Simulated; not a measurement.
## L1₂ (Cu3Au-type) Pt3Co: properties by level of theory

Reference values: magnetic moment 1.64 μB (measured, temperature not stated, Co site; as tabulated in Paudyal et al. (2004), arXiv:cond-mat/0312215).

| level (code) | lattice parameter a (Å) | bulk modulus B0 (GPa) | enthalpy of formation (eV/atom) | magnetic moment (μB) |
|---|---|---|---|---|
| BLYP | 3.963 | 184 | -0.065 | [?] |
| PBE-D4 | 3.849 | 249 | -0.046 | 1.96 |
| PBEsol-D3(BJ) | 3.795 | 290 | -0.040 | [?] |
| HSE06 | 3.880 | [?] | -0.390 | [?] |

Task: Some entries are withheld; supply them.

Result: 
- BLYP, magnetic moment (μB): 2.04
- PBEsol-D3(BJ), magnetic moment (μB): 1.86
- HSE06, bulk modulus B0 (GPa): 230
- HSE06, magnetic moment (μB): 2.49

Caveats: an element that serves as reference has a cell well above its measured volume (BLYP); the cell is over a tenth larger than the published one: the level's own overestimate first of all, though another phase or state, or a fault of the published cell, is possible (BLYP). The program's density-functional and Hartree–Fock values are scalar-relativistic unless marked +SOC, with PAW data made under PBE.

Spin-polarised runs: BLYP (parallel moments), PBE-D4 (parallel moments), PBEsol-D3(BJ) (parallel moments), HSE06 (parallel moments).

Static lattice: no zero-point or thermal effects.
